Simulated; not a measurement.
Start of a relaxation of (AlP)4/(AlAs)5 zinc blende (111) superlattice on AlP:

```
CELL_PARAMETERS angstrom
      3.89495     0.00000     0.00000
     -1.94747     3.37312     0.00000
      0.00000     0.00000    29.69937
ATOMIC_POSITIONS crystal
  Al 0.00000 0.00000 0.00000
  P  0.00000 0.00000 0.08031
  Al 0.33333 0.66667 0.10707
  P  0.33333 0.66667 0.18738
  Al 0.66666 0.33333 0.21415
  P  0.66666 0.33333 0.29445
  Al 0.00000 0.00000 0.32122
  P  0.00000 0.00000 0.40153
  Al 0.33333 0.66667 0.42829
  As 0.33333 0.66667 0.51405
  Al 0.66666 0.33333 0.54264
  As 0.66666 0.33333 0.62839
  Al 0.00000 0.00000 0.65698
  As 0.00000 0.00000 0.74273
  Al 0.33333 0.66667 0.77132
  As 0.33333 0.66667 0.85707
  Al 0.66666 0.33333 0.88566
  As 0.66666 0.33333 0.97141
```

Method: PBE (plane waves to 420 eV, PAW). No spin–orbit coupling. Its k-point mesh 9×9×1, Fermi–Dirac width 0.01 eV.

Held fixed: cell quantities a, b, angles; free forces relaxed under 0.02 eV/Å.

**Question.** What does it relax into, and how much energy is released?

**Answer.** The energy falls by 0.112 eV, and the end has space group P3m1, which the start had and the run cannot lower.

```
CELL_PARAMETERS angstrom
      3.89495     0.00000     0.00000
     -1.94747     3.37312     0.00000
      0.00000     0.00000    29.58417
ATOMIC_POSITIONS crystal
  Al 0.00000 0.00000 0.99980
  P  0.00000 0.00000 0.08036
  Al 0.33333 0.66667 0.10719
  P  0.33333 0.66667 0.18783
  Al 0.66667 0.33333 0.21469
  P  0.66667 0.33333 0.29532
  Al 0.00000 0.00000 0.32218
  P  0.00000 0.00000 0.40284
  Al 0.33333 0.66667 0.42961
  As 0.33333 0.66667 0.51315
  Al 0.66667 0.33333 0.54369
  As 0.66667 0.33333 0.62717
  Al 0.00000 0.00000 0.65771
  As 0.00000 0.00000 0.74120
  Al 0.33333 0.66667 0.77174
  As 0.33333 0.66667 0.85522
  Al 0.66667 0.33333 0.88575
  As 0.66667 0.33333 0.96921
```
